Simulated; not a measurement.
A frame of ab initio MD of molten Si44O63N22 on silicon (001), 704 fs into this leg, kinetic temperature 2681 K, at a set volume with crystal atoms held. The leg lasts 0.7 ps and starts with fresh velocities, so the frame isn't in equilibrium. It is a model cell: composition and starting density were chosen by hand.

```yaml
crystal:
  lattice:
    - [10.94000, 0.00000, 0.00000]
    - [0.00000, 10.94000, 0.00000]
    - [0.00000, 0.00000, 28.38142]
  atoms:
    - { symbol: Si, position: [0.00000, 0.25000, 0.01057] }
    - { symbol: Si, position: [0.25000, 0.00000, 0.01057] }
    - { symbol: Si, position: [0.00000, 0.75000, 0.01057] }
    - { symbol: Si, position: [0.25000, 0.50000, 0.01057] }
    - { symbol: Si, position: [0.50000, 0.25000, 0.01057] }
    - { symbol: Si, position: [0.75000, 0.00000, 0.01057] }
    - { symbol: Si, position: [0.50000, 0.75000, 0.01057] }
    - { symbol: Si, position: [0.75000, 0.50000, 0.01057] }
    - { symbol: Si, position: [0.12495, 0.37495, 0.05874] }
    - { symbol: Si, position: [0.37495, 0.12495, 0.05874] }
    - { symbol: Si, position: [0.12495, 0.87495, 0.05874] }
    - { symbol: Si, position: [0.37495, 0.62495, 0.05874] }
    - { symbol: Si, position: [0.62495, 0.37495, 0.05874] }
    - { symbol: Si, position: [0.87495, 0.12495, 0.05874] }
    - { symbol: Si, position: [0.62495, 0.87495, 0.05874] }
    - { symbol: Si, position: [0.87495, 0.62495, 0.05874] }
    - { symbol: Si, position: [0.00000, 0.00000, 0.10694] }
    - { symbol: Si, position: [0.25000, 0.25000, 0.10694] }
    - { symbol: Si, position: [0.00000, 0.50000, 0.10694] }
    - { symbol: Si, position: [0.25000, 0.75000, 0.10694] }
    - { symbol: Si, position: [0.50000, 0.00000, 0.10694] }
    - { symbol: Si, position: [0.75000, 0.25000, 0.10694] }
    - { symbol: Si, position: [0.50000, 0.50000, 0.10694] }
    - { symbol: Si, position: [0.75000, 0.75000, 0.10694] }
    - { symbol: Si, position: [0.12495, 0.12495, 0.15510] }
    - { symbol: Si, position: [0.37495, 0.37495, 0.15510] }
    - { symbol: Si, position: [0.12495, 0.62495, 0.15510] }
    - { symbol: Si, position: [0.37495, 0.87495, 0.15510] }
    - { symbol: Si, position: [0.62495, 0.12495, 0.15510] }
    - { symbol: Si, position: [0.87495, 0.37495, 0.15510] }
    - { symbol: Si, position: [0.62495, 0.62495, 0.15510] }
    - { symbol: Si, position: [0.87495, 0.87495, 0.15510] }
    - { symbol: Si, position: [0.00000, 0.25000, 0.20330] }
    - { symbol: Si, position: [0.25000, 0.00000, 0.20330] }
    - { symbol: Si, position: [0.00000, 0.75000, 0.20330] }
    - { symbol: Si, position: [0.25000, 0.50000, 0.20330] }
    - { symbol: Si, position: [0.50000, 0.25000, 0.20330] }
    - { symbol: Si, position: [0.75000, 0.00000, 0.20330] }
    - { symbol: Si, position: [0.50000, 0.75000, 0.20330] }
    - { symbol: Si, position: [0.75000, 0.50000, 0.20330] }
    - { symbol: Si, position: [0.12495, 0.37495, 0.25147] }
    - { symbol: Si, position: [0.37495, 0.12495, 0.25147] }
    - { symbol: Si, position: [0.12495, 0.87495, 0.25147] }
    - { symbol: Si, position: [0.37495, 0.62495, 0.25147] }
    - { symbol: Si, position: [0.62495, 0.37495, 0.25147] }
    - { symbol: Si, position: [0.87495, 0.12495, 0.25147] }
    - { symbol: Si, position: [0.62495, 0.87495, 0.25147] }
    - { symbol: Si, position: [0.87495, 0.62495, 0.25147] }
    - { symbol: Si, position: [0.00000, 0.00000, 0.29967] }
    - { symbol: Si, position: [0.25000, 0.25000, 0.29967] }
    - { symbol: Si, position: [0.00000, 0.50000, 0.29967] }
    - { symbol: Si, position: [0.25000, 0.75000, 0.29967] }
    - { symbol: Si, position: [0.50000, 0.00000, 0.29967] }
    - { symbol: Si, position: [0.75000, 0.25000, 0.29967] }
    - { symbol: Si, position: [0.50000, 0.50000, 0.29967] }
    - { symbol: Si, position: [0.75000, 0.75000, 0.29967] }
    - { symbol: Si, position: [0.12495, 0.12495, 0.34783] }
    - { symbol: Si, position: [0.37495, 0.37495, 0.34783] }
    - { symbol: Si, position: [0.12495, 0.62495, 0.34783] }
    - { symbol: Si, position: [0.37495, 0.87495, 0.34783] }
    - { symbol: Si, position: [0.62495, 0.12495, 0.34783] }
    - { symbol: Si, position: [0.87495, 0.37495, 0.34783] }
    - { symbol: Si, position: [0.62495, 0.62495, 0.34783] }
    - { symbol: Si, position: [0.87495, 0.87495, 0.34783] }
    - { symbol: Si, position: [0.00000, 0.25000, 0.39603] }
    - { symbol: Si, position: [0.25000, 0.00000, 0.39603] }
    - { symbol: Si, position: [0.00000, 0.75000, 0.39603] }
    - { symbol: Si, position: [0.25000, 0.50000, 0.39603] }
    - { symbol: Si, position: [0.50000, 0.25000, 0.39603] }
    - { symbol: Si, position: [0.75000, 0.00000, 0.39603] }
    - { symbol: Si, position: [0.50000, 0.75000, 0.39603] }
    - { symbol: Si, position: [0.75000, 0.50000, 0.39603] }
    - { symbol: Si, position: [0.39449, 0.09528, 0.61906] }
    - { symbol: Si, position: [0.40344, 0.91667, 0.95818] }
    - { symbol: Si, position: [0.26149, 0.17989, 0.57448] }
    - { symbol: Si, position: [0.39908, 0.33080, 0.94623] }
    - { symbol: Si, position: [0.63652, 0.09972, 0.94301] }
    - { symbol: Si, position: [0.90687, 0.83682, 0.93324] }
    - { symbol: Si, position: [0.07312, 0.54476, 0.78961] }
    - { symbol: Si, position: [0.63887, 0.65767, 0.54161] }
    - { symbol: Si, position: [0.88574, 0.44612, 0.62695] }
    - { symbol: Si, position: [0.56833, 0.54444, 0.92627] }
    - { symbol: Si, position: [0.64064, 0.31644, 0.75908] }
    - { symbol: Si, position: [0.33051, 0.10777, 0.89180] }
    - { symbol: Si, position: [0.14056, 0.64500, 0.65060] }
    - { symbol: Si, position: [0.06349, 0.97508, 0.61961] }
    - { symbol: Si, position: [0.75521, 0.33106, 0.92325] }
    - { symbol: Si, position: [0.36405, 0.64943, 0.56331] }
    - { symbol: Si, position: [0.74631, 0.61816, 0.75444] }
    - { symbol: Si, position: [0.22826, 0.19750, 0.77541] }
    - { symbol: Si, position: [0.97670, 0.43315, 0.47012] }
    - { symbol: Si, position: [0.55496, 0.91198, 0.47296] }
    - { symbol: Si, position: [0.14144, 0.94878, 0.90960] }
    - { symbol: Si, position: [0.42997, 0.14962, 0.48435] }
    - { symbol: Si, position: [0.08414, 0.36715, 0.63661] }
    - { symbol: Si, position: [0.35807, 0.04719, 0.79361] }
    - { symbol: Si, position: [0.41534, 0.18811, 0.71092] }
    - { symbol: Si, position: [0.97556, 0.15263, 0.91251] }
    - { symbol: Si, position: [0.57373, 0.19484, 0.85324] }
    - { symbol: Si, position: [0.77712, 0.69727, 0.86566] }
    - { symbol: Si, position: [0.13550, 0.48203, 0.93262] }
    - { symbol: Si, position: [0.78792, 0.42729, 0.52413] }
    - { symbol: Si, position: [0.64172, 0.32148, 0.44698] }
    - { symbol: Si, position: [0.26476, 0.40373, 0.50606] }
    - { symbol: Si, position: [0.29867, 0.74170, 0.80567] }
    - { symbol: Si, position: [0.86729, 0.57227, 0.91237] }
    - { symbol: Si, position: [0.28268, 0.89661, 0.49086] }
    - { symbol: Si, position: [0.99251, 0.15689, 0.70529] }
    - { symbol: Si, position: [0.49377, 0.59696, 0.77187] }
    - { symbol: Si, position: [0.23961, 0.63662, 0.73948] }
    - { symbol: Si, position: [0.65231, 0.97648, 0.53993] }
    - { symbol: Si, position: [0.84464, 0.67147, 0.66578] }
    - { symbol: Si, position: [0.03768, 0.34787, 0.85001] }
    - { symbol: Si, position: [0.82022, 0.87373, 0.60561] }
    - { symbol: Si, position: [0.22126, 0.85443, 0.63540] }
    - { symbol: Si, position: [0.74182, 0.24332, 0.69168] }
    - { symbol: O, position: [0.06782, 0.16177, 0.75823] }
    - { symbol: O, position: [0.10373, 0.43899, 0.50066] }
    - { symbol: O, position: [0.29747, 0.42171, 0.44708] }
    - { symbol: O, position: [0.25743, 0.74313, 0.60216] }
    - { symbol: O, position: [0.91516, 0.41677, 0.90192] }
    - { symbol: O, position: [0.82198, 0.20024, 0.93147] }
    - { symbol: O, position: [0.15322, 0.50668, 0.64484] }
    - { symbol: O, position: [0.04642, 0.89052, 0.51889] }
    - { symbol: O, position: [0.50535, 0.07053, 0.98481] }
    - { symbol: O, position: [0.35457, 0.14736, 0.41028] }
    - { symbol: O, position: [0.17326, 0.06082, 0.86685] }
    - { symbol: O, position: [0.09770, 0.79697, 0.43276] }
    - { symbol: O, position: [0.70614, 0.62969, 0.02006] }
    - { symbol: O, position: [0.92278, 0.48120, 0.40641] }
    - { symbol: O, position: [0.65423, 0.22971, 0.97217] }
    - { symbol: O, position: [0.32291, 0.88488, 0.81213] }
    - { symbol: O, position: [0.56232, 0.15801, 0.45959] }
    - { symbol: O, position: [0.60745, 0.68459, 0.74231] }
    - { symbol: O, position: [0.45489, 0.08153, 0.74473] }
    - { symbol: O, position: [0.06625, 0.08735, 0.65668] }
    - { symbol: O, position: [0.44899, 0.46392, 0.92339] }
    - { symbol: O, position: [0.85015, 0.68592, 0.72011] }
    - { symbol: O, position: [0.00333, 0.41679, 0.80055] }
    - { symbol: O, position: [0.00369, 0.71763, 0.66100] }
    - { symbol: O, position: [0.20546, 0.94050, 0.44590] }
    - { symbol: O, position: [0.43666, 0.65879, 0.81996] }
    - { symbol: O, position: [0.49904, 0.00245, 0.57289] }
    - { symbol: O, position: [0.52535, 0.62988, 0.96881] }
    - { symbol: O, position: [0.49154, 0.37347, 0.43812] }
    - { symbol: O, position: [0.14375, 0.98635, 0.96334] }
    - { symbol: O, position: [0.83545, 0.88252, 0.98565] }
    - { symbol: O, position: [0.16347, 0.27994, 0.60259] }
    - { symbol: O, position: [0.80230, 0.85483, 0.88935] }
    - { symbol: O, position: [0.19566, 0.72203, 0.69914] }
    - { symbol: O, position: [0.65303, 0.29766, 0.89424] }
    - { symbol: O, position: [0.50276, 0.61841, 0.56214] }
    - { symbol: O, position: [0.17414, 0.51169, 0.75011] }
    - { symbol: O, position: [0.87198, 0.38817, 0.56966] }
    - { symbol: O, position: [0.64891, 0.60199, 0.87757] }
    - { symbol: O, position: [0.66850, 0.23229, 0.81020] }
    - { symbol: O, position: [0.05988, 0.22176, 0.95300] }
    - { symbol: O, position: [0.15947, 0.26707, 0.82254] }
    - { symbol: O, position: [0.32551, 0.20727, 0.92974] }
    - { symbol: O, position: [0.77071, 0.37777, 0.66723] }
    - { symbol: O, position: [0.75708, 0.72807, 0.80688] }
    - { symbol: O, position: [0.06353, 0.83117, 0.90931] }
    - { symbol: O, position: [0.39406, 0.00388, 0.47625] }
    - { symbol: O, position: [0.03806, 0.28671, 0.67857] }
    - { symbol: O, position: [0.47393, 0.30231, 0.74449] }
    - { symbol: O, position: [0.64366, 0.77947, 0.52206] }
    - { symbol: O, position: [0.60615, 0.05968, 0.88267] }
    - { symbol: O, position: [0.99169, 0.21651, 0.86068] }
    - { symbol: O, position: [0.99613, 0.28832, 0.45971] }
    - { symbol: O, position: [0.37249, 0.56672, 0.74129] }
    - { symbol: O, position: [0.46134, 0.77631, 0.45933] }
    - { symbol: O, position: [0.86596, 0.09452, 0.39106] }
    - { symbol: O, position: [0.32455, 0.97017, 0.63729] }
    - { symbol: O, position: [0.28968, 0.54102, 0.53492] }
    - { symbol: O, position: [0.18222, 0.06983, 0.56244] }
    - { symbol: O, position: [0.94962, 0.01772, 0.91288] }
    - { symbol: O, position: [0.39649, 0.57289, 0.39423] }
    - { symbol: O, position: [0.26810, 0.19623, 0.71891] }
    - { symbol: O, position: [0.73320, 0.30661, 0.49243] }
    - { symbol: N, position: [0.76397, 0.75495, 0.62874] }
    - { symbol: N, position: [0.12928, 0.46632, 0.87481] }
    - { symbol: N, position: [0.33767, 0.95465, 0.90810] }
    - { symbol: N, position: [0.46349, 0.19765, 0.65104] }
    - { symbol: N, position: [0.52741, 0.75804, 0.66991] }
    - { symbol: N, position: [0.69127, 0.55206, 0.50467] }
    - { symbol: N, position: [0.57366, 0.84326, 0.65590] }
    - { symbol: N, position: [0.34669, 0.23715, 0.52644] }
    - { symbol: N, position: [0.91444, 0.67427, 0.95847] }
    - { symbol: N, position: [0.27510, 0.43470, 0.95725] }
    - { symbol: N, position: [0.84389, 0.15685, 0.70839] }
    - { symbol: N, position: [0.00887, 0.98421, 0.51918] }
    - { symbol: N, position: [0.74079, 0.98990, 0.74081] }
    - { symbol: N, position: [0.76938, 0.96768, 0.56760] }
    - { symbol: N, position: [0.13987, 0.60777, 0.98334] }
    - { symbol: N, position: [0.44543, 0.10829, 0.84075] }
    - { symbol: N, position: [0.36964, 0.46264, 0.63259] }
    - { symbol: N, position: [0.66636, 0.89351, 0.42961] }
    - { symbol: N, position: [0.78025, 0.91056, 0.75663] }
    - { symbol: N, position: [0.32020, 0.49774, 0.66027] }
    - { symbol: N, position: [0.72397, 0.48076, 0.95019] }
    - { symbol: N, position: [0.63347, 0.47543, 0.77562] }
```

The numbers are results of PBE, scalar-relativistic without spin-orbit coupling (plane waves to 420 eV, PAW), not measurements. Sampling: the zone centre alone; Fermi-Dirac width 0.1 eV; no spin polarisation. One k-point is coarse where levels lie close to the Fermi energy, as here: forces can move by some tenths of an eV/Å on a denser mesh.

Question: Give the forces on the atoms.

Answer: 
```csv
atom,Fx,Fy,Fz
Si1,0.64,0.50,-0.95
Si2,-0.86,-1.96,-1.00
Si3,0.08,-4.71,-1.00
Si4,-2.05,2.16,0.71
Si5,1.51,-0.95,-0.50
Si6,0.07,-0.90,-1.61
Si7,0.19,-1.12,-2.11
Si8,0.72,-4.16,-0.06
Si9,0.34,-0.07,-0.23
Si10,-0.66,1.08,0.11
Si11,0.45,0.68,-0.09
Si12,0.09,0.11,-0.16
Si13,-0.15,-0.18,0.00
Si14,0.04,-0.11,-0.59
Si15,0.21,0.19,0.01
Si16,-0.14,0.88,-0.01
Si17,-0.10,-0.23,0.04
Si18,-0.05,-0.23,0.21
Si19,-0.06,-0.32,0.11
Si20,-0.21,-0.38,-0.03
Si21,-0.15,-0.23,-0.13
Si22,-0.09,0.16,-0.05
Si23,0.19,0.11,0.04
Si24,0.17,-0.08,0.26
Si25,0.11,0.03,0.01
Si26,-0.13,0.07,-0.03
Si27,0.09,0.07,0.10
Si28,-0.07,0.15,0.00
Si29,0.04,0.01,0.01
Si30,0.01,0.02,0.00
Si31,0.05,0.03,0.02
Si32,-0.17,0.06,0.03
Si33,0.00,-0.04,0.02
Si34,0.06,-0.04,-0.02
Si35,-0.05,-0.02,0.04
Si36,0.09,-0.09,0.09
Si37,-0.02,0.05,0.04
Si38,0.10,-0.09,0.01
Si39,-0.04,-0.06,0.01
Si40,-0.01,-0.04,0.01
Si41,-0.09,-0.05,-0.06
Si42,-0.17,-0.20,-0.16
Si43,0.06,0.06,-0.01
Si44,0.04,0.15,-0.01
Si45,0.12,0.12,-0.05
Si46,-0.29,-0.04,-0.04
Si47,0.02,0.03,-0.01
Si48,-0.02,-0.03,-0.12
Si49,-0.06,-0.10,0.15
Si50,0.33,0.01,-0.06
Si51,0.09,-0.24,-0.11
Si52,0.18,-0.13,0.15
Si53,-0.27,0.26,0.05
Si54,0.08,-0.34,-0.07
Si55,-0.16,-0.27,0.19
Si56,0.28,-0.17,0.12
Si57,0.27,-0.32,0.44
Si58,-0.21,-0.27,-0.87
Si59,-0.97,-0.13,0.06
Si60,0.04,0.01,0.24
Si61,0.24,-0.16,-0.19
Si62,-0.18,0.32,-0.07
Si63,0.29,0.52,0.31
Si64,-0.73,-0.20,-0.06
Si65,-2.53,-1.55,2.04
Si66,1.71,2.42,-0.81
Si67,1.18,-0.07,-0.82
Si68,4.70,0.19,1.05
Si69,-3.92,-0.46,-1.07
Si70,-0.55,-0.80,-0.96
Si71,-1.47,-1.28,1.69
Si72,0.97,-2.11,0.51
Si73,3.42,-2.31,-1.33
Si74,1.11,0.47,3.81
Si75,-0.16,3.24,0.44
Si76,-2.27,3.33,1.71
Si77,0.80,-2.81,1.80
Si78,-0.37,0.91,-1.39
Si79,-2.03,0.73,2.51
Si80,-0.54,-7.31,1.05
Si81,-1.69,-0.60,0.95
Si82,4.34,2.08,-0.42
Si83,-4.16,0.70,1.06
Si84,-1.45,-6.04,-5.49
Si85,-4.09,5.53,0.87
Si86,-2.25,1.43,-0.98
Si87,7.47,2.88,6.24
Si88,-2.23,1.01,-2.41
Si89,-4.62,2.23,4.31
Si90,-7.39,0.02,1.02
Si91,-1.50,0.43,0.58
Si92,1.21,-2.64,-1.65
Si93,2.63,3.81,-2.00
Si94,-2.85,1.04,-0.66
Si95,-1.41,-0.03,-0.82
Si96,2.18,-1.04,-0.30
Si97,2.07,3.26,-2.65
Si98,-2.47,4.17,-0.02
Si99,3.01,-1.70,-0.19
Si100,-3.11,3.43,-3.37
Si101,2.09,2.43,1.42
Si102,0.08,2.00,-4.00
Si103,0.53,1.99,0.05
Si104,-1.84,1.62,-2.98
Si105,1.47,-0.49,1.26
Si106,1.95,-2.50,3.90
Si107,0.29,-1.40,1.52
Si108,4.07,1.31,0.81
Si109,4.60,-0.52,-1.19
Si110,3.74,-0.13,3.42
Si111,-9.26,-0.27,-0.67
Si112,3.73,-1.81,-5.29
Si113,4.10,2.94,-1.05
Si114,3.45,2.20,0.36
Si115,2.10,4.66,0.87
Si116,-2.02,3.42,-0.01
O117,-0.29,-1.18,-2.42
O118,2.49,0.40,1.28
O119,-2.75,0.22,1.74
O120,0.87,-4.57,-1.11
O121,-3.06,0.98,0.06
O122,3.59,-0.58,-0.89
O123,-3.63,-2.17,-1.26
O124,1.12,-3.83,-0.30
O125,0.48,-0.71,-3.01
O126,0.83,0.20,1.14
O127,1.27,-0.44,2.56
O128,-2.81,-2.61,-0.11
O129,-0.50,4.68,2.02
O130,-0.22,1.25,2.41
O131,-2.30,1.50,1.70
O132,0.60,2.77,-1.35
O133,0.76,0.87,0.72
O134,-0.89,-1.19,0.80
O135,-0.31,-4.83,3.18
O136,-0.99,-1.67,1.28
O137,1.77,-2.36,-2.68
O138,-1.44,-1.41,3.80
O139,-2.13,0.05,-0.80
O140,0.20,-1.99,-1.54
O141,0.64,2.98,-1.00
O142,-1.07,0.87,-0.63
O143,1.57,1.30,-0.75
O144,-0.26,2.22,0.69
O145,3.37,-2.50,0.36
O146,0.84,1.83,3.65
O147,2.06,-0.31,-0.65
O148,1.51,0.76,-1.39
O149,0.20,-4.33,-0.09
O150,0.43,0.15,-2.14
O151,-9.61,-1.89,-8.62
O152,2.20,-0.40,1.32
O153,-1.78,-2.45,-0.99
O154,-1.69,0.90,1.52
O155,-1.11,0.73,1.46
O156,-1.35,0.42,-1.48
O157,-0.79,0.34,1.84
O158,4.34,0.25,-2.07
O159,0.23,2.05,0.43
O160,1.19,0.29,-2.16
O161,1.44,-3.39,1.24
O162,-2.49,-3.47,-0.27
O163,2.58,-0.65,1.41
O164,-0.05,1.07,1.87
O165,2.42,0.41,0.16
O166,0.17,8.75,-1.97
O167,2.25,2.36,4.39
O168,-2.83,-2.24,2.32
O169,0.10,-2.87,-4.87
O170,2.31,0.36,-0.86
O171,1.06,1.98,-1.39
O172,1.35,1.63,1.53
O173,-1.21,-2.58,1.10
O174,0.38,-1.29,0.62
O175,-3.59,-4.02,-0.97
O176,0.40,-4.34,0.37
O177,-1.18,2.03,-0.40
O178,-0.20,1.64,-0.16
O179,-0.36,0.16,1.24
N180,-0.93,-1.82,-0.01
N181,-0.75,-0.49,0.28
N182,-0.69,-0.01,-0.28
N183,0.34,-0.09,3.58
N184,0.78,3.23,-1.84
N185,2.16,-2.67,2.49
N186,-2.17,-2.67,1.69
N187,-0.64,2.27,-2.20
N188,-0.20,2.03,-2.49
N189,-1.18,-2.42,0.66
N190,2.30,-2.31,0.18
N191,-1.57,3.75,0.11
N192,-3.51,3.60,-1.78
N193,4.52,1.08,1.84
N194,-0.40,-1.34,-0.24
N195,-4.16,2.05,0.64
N196,8.27,-5.59,-11.09
N197,-1.29,1.22,0.01
N198,2.79,-3.89,2.03
N199,-2.70,4.90,11.80
N200,0.15,-1.20,-2.14
N201,0.76,1.03,-0.99
```
(forces in eV/Å)
